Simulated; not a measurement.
ZrC: stress against strain

ZrC (rock salt, Fm-3m, 13.051 Å³/atom at rest, cube axes along x, y and z) under a strain ε along a cube axis (axis z), the other axes held. PBE in a plane-wave DFT program (PAW, default set), 420 eV, 21×21×21 Γ-centred mesh, Fermi-Dirac smearing 0.10 eV; ions are relaxed within the symmetry of each cell. Stress is positive for a compressed cell.

Here s stands for strain and y for stress zz.

```csv
strain (%),stress zz (GPa)
-3.00,?
-1.50,7.47
-1.00,4.85
-0.50,2.36
0.00,0.00
0.50,-2.23
1.00,-4.35
1.50,-6.35
```

Problem. Using a straight line, estimate the missing y at s = -3.00 from the other rows, showing the fit.

Solution. Means: s 0, y 0.250. About the means, the sum of products is -32.225 and the sum of squares of s is 7.0000; the slope is their ratio. Least squares gives y = 0.250 - 4.6036·s. Residuals (row less fit): 0.315, -0.004, -0.192, -0.250, -0.178, 0.004, 0.305; standard error 0.254 (degrees of freedom: 5). The slope gives the elastic constant C11 = 460 ± 10 GPa. At the withheld row, y = 0.250 - 4.6036 × (-3.0) = 14.061 GPa. The calculation gives 16.21 GPa, 2.149 GPa above the prediction (9.5 % of the range of y in the table). The row lies outside the fitted rows, so this is an extrapolation. From the scatter of the fitted rows alone, a prediction at this place has a standard error of 0.396 GPa, so the miss is 5.4 times that.

One order more, fitted to all 13 runs of the series, follows each within 0.05, so the miss is the next term of a smooth law. In a metal these values are sensitive to mesh and smearing; energies are taken to zero smearing, stresses follow the free energy. Rows are the converged runs of the series near zero and its far end; series whose fitted rows scatter by over a few per cent of the range, as at a crossing or softening among them, aren't shown in this form. Most that stay on the fit to the last digits aren't either.
